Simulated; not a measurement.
Base system: OsSb2 (space group Pnnm, No. 58; a = 5.955 Å, b = 6.688 Å, c = 3.205 Å). Axes: x, y, z lie along a, b, c of the conventional cell.

Now apply this change: uniaxial strain ε_yy = +0.89 %, all other strain components held at zero; the atoms relax in the strained cell.

Levels (PAW): PBEsol (420 eV, spin-orbit coupling left out); r2SCAN (500 eV, without spin-orbit coupling); HSE06 (420 eV, no spin-orbit coupling).

At the geometry relaxed with PBEsol, these levels gave the following band gaps, in shuffled order: (a) 0.36 eV, (b) 0.56 eV, (c) 0.89 eV.

### Question
Match each gap to its level.

### Answer
(a) PBEsol; (b) r2SCAN; (c) HSE06.

Single points use the geometry relaxed with PBEsol. The hybrid gap comes from the SCF mesh plus the semilocal run's edge points and a few special points and is an upper bound. With Os and Sb present, leaving out spin-orbit coupling can change the band edges. No phonon test of stability was made.
